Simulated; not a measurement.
Dislocation cores: SrO (rock salt), {110} screw dipole

These are PBE (plane waves to 420 eV, PAW) values and carry that method's errors.

Two lines of opposite Burgers vector (3.674 Å) along the third cell vector, in a periodic array with alternating signs; 96 atoms, 1 lattice period(s) along the line, lines started 15.586 Å apart from the isotropic elastic field, cell sheared by the plastic strain and held. Neutral cell; one period admits no reconstruction along the line. Start: start 0.03 of the period along x. The relaxation kept the symmetry of its start, so a lower minimum of less symmetry isn't excluded. k-points: Γ-centred 1×1×6 mesh; occupations: Fermi-Dirac, 0.050 eV; spin polarisation not allowed. No spin-orbit coupling.

The search over starts was small; the energy is an upper bound for this cell.

```
Property                                                                                                          Value
---------------------------------------------------------------------------------------  ------------------------------
energy over the perfect cell per length of line (core and elastic energy of this array)                      0.604 eV/Å
distance between the nearest two lines after relaxation                                                          13.9 Å
pressure of the held cell                                                                                      3.08 GPa
place of the lines against their start                                                                     within 1.6 Å
number of neighbours within 3.004 Å                                                      5 for 24 atoms, 6 for 72 atoms
mean O-Sr distance (least to greatest)                                                         2.556 Å (2.384 to 2.612)
Kohn-Sham gap of the cell on its k-mesh                                                                         3.08 eV
weight of the highest filled level on the atoms near the cores                                                     0.45
weight of the lowest empty level on the atoms near the cores                                                       0.43
```
